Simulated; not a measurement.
# Effect of biaxial strain −0.50 %, plane normal [001], relaxed out of plane on K

Take K in the bcc (W type) structure (space group Im-3m, No. 229; a = 5.2881 Å; relaxed with 0.1 eV smearing) as the base. Axes: x, y, z lie along the cube axes.

It is then changed as follows: compressive biaxial strain of 0.50 % in the plane normal to [001], as in epitaxy on a mismatched substrate; the out-of-plane cell vector and the atoms relax.

The values are results of PBE (PAW, no SOC), not measurements. Settings: 18×18×18 k-points, 0.1 eV Fermi–Dirac smearing.

| quantity | base | changed | shift |
|---|---|---|---|
| volume per atom | 73.94 Å³ | 73.83 Å³ | -0.11 Å³ |
| energy relative to the base (free energy F) | 0 meV/atom | 0.0 meV/atom | 0.0 meV/atom |
| pressure (mean of the normal stresses, compression positive) | 0.0 GPa | 0.0 GPa | 0.0 GPa |
| band gap | zero | zero | – |
| out-of-plane strain | – | +0.86 % | – |
| mean in-plane stress (compression positive) | – | 0.0 GPa | – |

No phonon test of stability was made.
